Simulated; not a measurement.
The parent structure is ScAl3 in the Cu3Au type structure (space group Pm-3m, No. 221; a = 4.1059 Å). Axes: x, y, z lie along the cube axes.

The values are results of PBE (plane waves to 420 eV, PAW, without spin-orbit coupling), not measurements.

Before the change:

- Volume per atom = 17.30 Å³
- Band gap = zero

Modification: uniaxial stress, 1 GPa compression along x; all other stress components relax to zero.

Estimate the effect on the energy relative to the base.

The energy increases by 0.3 meV/atom.

How does this affect the volume per atom?

The volume per atom decreases by 0.069 Å³ (17.30 Å³ → 17.24 Å³).

How does this affect the band gap?

The band gap is still zero.

Without a gap, meshes like the base's 11×11×11 leave anisotropic stresses uncertain by several tenths of a GPa, and small strain energies with them. Load acts through the strain it causes; cell and atoms are relaxed under it. Stability under load was not tested beyond the relaxation. All final runs are without spin polarisation.

The program is an electronic-structure code.
